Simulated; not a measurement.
Start of a relaxation of MoS2 on WS2 (WS2 trigonal-prismatic (1H); MoS2 trigonal-prismatic (1H); facing atoms over hollows or bridges; layers strained to one cell):

```
CELL_PARAMETERS angstrom
      3.15936     0.00000     0.00000
     -1.57968     2.73608     0.00000
      0.00000     0.00000    27.36000
ATOMIC_POSITIONS crystal
  S  0.66667 0.33333 0.32895
  W  0.33333 0.66667 0.38633
  S  0.66667 0.33333 0.44371
  S  0.33333 0.66667 0.55702
  Mo 0.66667 0.33333 0.61404
  S  0.33333 0.66667 0.67105
```

Computed with PBE+D3(BJ) (plane waves to 420 eV, PAW). Scalar-relativistic, without spin–orbit coupling; the runs are not spin-polarised. Its k-point mesh 12×12×1, Fermi–Dirac width 0.01 eV. A dipole correction is on.

Held fixed: the whole cell; free forces relaxed under 0.012 eV/Å.

Q: What does it relax into, and how much energy is released?

A: The energy falls by 0.007 eV, and the end has space group P3m1, which the start had and the run cannot lower; the largest move of an atom within the cell is 0.082 Å (S3).

```
CELL_PARAMETERS angstrom
      3.15936     0.00000     0.00000
     -1.57968     2.73608     0.00000
      0.00000     0.00000    27.36000
ATOMIC_POSITIONS crystal
  S  0.66667 0.33333 0.33160
  W  0.33333 0.66667 0.38918
  S  0.66667 0.33333 0.44671
  S  0.33333 0.66667 0.55404
  Mo 0.66667 0.33333 0.61118
  S  0.33333 0.66667 0.66838
```
